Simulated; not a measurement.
Take ZnSnP2 in the chalcopyrite structure (space group I-42d, No. 122; a = 5.7023 Å, c = 11.4355 Å) as the base.

(Cell as relaxed with PBE.)

Levels (PAW): PBE (420 eV, spin-orbit coupling left out); r2SCAN (500 eV, no spin-orbit coupling).

Each level relaxes its own structure.

```tsv
base	PBE	r2SCAN
volume per atom	23.24 Å³	22.60 Å³
lattice parameter a	570.2 pm	565.0 pm
band gap	0.68 eV	1.25 eV
```

One thing is altered: the cell is scaled by 0.9501 in all directions, atoms relaxed at fixed cell.

| quantity | PBE | r2SCAN |
|---|---|---|
| shift of the gap caused by the change | +0.38 eV | ? |
| band gap | 1.07 eV | ? |
| pressure (mean of the normal stresses, compression positive) | 14.15 GPa | ? |
| energy relative to the base (free energy F) | +127 meV/atom | ? |

Task: Given the PBE results, estimate those of r2SCAN.

Result: 
- shift of the gap caused by the change, r2SCAN: -0.02 eV
- band gap, r2SCAN: 1.23 eV
- pressure (mean of the normal stresses, compression positive), r2SCAN: 15.95 GPa
- energy relative to the base (free energy F), r2SCAN: +139 meV/atom

PBE's shift of the gap caused by the change lies 0.40 eV above r2SCAN's; PBE's band gap lies 0.168 eV below r2SCAN's; PBE's pressure lies 1.794 GPa below r2SCAN's; PBE's energy relative to the base lies 13 meV/atom below r2SCAN's. Neither level is exact; r2SCAN is the comparison here, not a measurement.

The cells carry an imposed strain or load. Whether these cells are dynamically stable was not tested.
